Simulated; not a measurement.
## Si, response to strain

Take Si in the diamond structure (space group Fd-3m, No. 227; a = 5.470 Å) as the base. Axes: x, y, z lie along the cube axes.

Strains are applied to the cell and any free atomic positions relax; under biaxial strain the out-of-plane vector relaxes too.

Calculations: Kohn–Sham DFT with the PBE functional, run with PAW and 420 eV plane waves, scalar-relativistic without spin-orbit coupling.

Notes on the quantities. in-plane stress: mean in-plane stress (compression positive).

| variant | in-plane stress | electron mass | gap character | band gap |
|---|---|---|---|---|
| base | – | 0.94 mₑ along k, 0.20 mₑ across (off the special points) | – | 0.61 eV |
| biaxial strain −2.00 %, plane normal [001], relaxed out of plane | +3.6 GPa | 0.92 mₑ along k, 0.20 mₑ across (off the special points) | indirect, Γ → Γ–X (87 % along) | 0.38 eV |
| biaxial strain −1.50 %, plane normal [001], relaxed out of plane | +2.6 GPa | 0.93 mₑ along k, 0.20 mₑ across (off the special points) | indirect, Γ → Γ–X (87 % along) | 0.44 eV |
| biaxial strain −1.00 %, plane normal [001], relaxed out of plane | +1.7 GPa | 0.93 mₑ along k, 0.20 mₑ across (off the special points) | indirect, Γ → Γ–X (87 % along) | 0.50 eV |
| biaxial strain −0.50 %, plane normal [001], relaxed out of plane | +0.8 GPa | 0.92 mₑ along k, 0.20 mₑ across (off the special points) | indirect, Γ → Γ–X (87 % along) | 0.56 eV |
| biaxial strain +1.00 %, plane normal [001], relaxed out of plane | ___ | 0.97 mₑ along k, 0.20 mₑ across (off the special points) | indirect, Γ → Γ–M (80 % along) | ___ |
| biaxial strain +1.50 %, plane normal [001], relaxed out of plane | -2.4 GPa | 0.96 mₑ along k, 0.20 mₑ across (off the special points) | indirect, Γ → Γ–M (80 % along) | 0.38 eV |
| biaxial strain +2.00 %, plane normal [001], relaxed out of plane | -3.1 GPa | 0.95 mₑ along k, 0.20 mₑ across (off the special points) | indirect, Γ → Γ–M (80 % along) | 0.30 eV |
| biaxial strain +2.50 %, plane normal [001], relaxed out of plane | -3.9 GPa | 0.95 mₑ along k, 0.20 mₑ across (off the special points) | indirect, Γ → Γ–M (80 % along) | 0.22 eV |
| biaxial strain +3.00 %, plane normal [001], relaxed out of plane | -4.6 GPa | 0.94 mₑ along k, 0.20 mₑ across (off the special points) | indirect, Γ → Γ–M (80 % along) | 0.15 eV |

Problem. Fill in the withheld entries from the trend.

Solution. 
- biaxial strain +1.00 %, plane normal [001], relaxed out of plane, in-plane stress: -1.6 GPa
- biaxial strain +1.00 %, plane normal [001], relaxed out of plane, band gap: 0.46 eV

Masses are band curvatures over ±0.01 Å⁻¹ around the edge. Along k means along the line from Γ to the band edge. Band-edge positions are those of the sampled k-points on each line, so the difference between 87 % and 80 % is within the coarseness of that sampling and doesn't show that the valley moves. No phonon test of stability was made. A zero or small gap of Si under biaxial strain +2.00 %, plane normal [001], relaxed out of plane, Si under biaxial strain +2.50 %, plane normal [001], relaxed out of plane and Si under biaxial strain +3.00 %, plane normal [001], relaxed out of plane can be the functional's error rather than a property of the material. Labels are those of the standard path for the cell's own space group: in the strained cells, Γ–X runs along an in-plane cube axis and Γ–M along the plane normal.
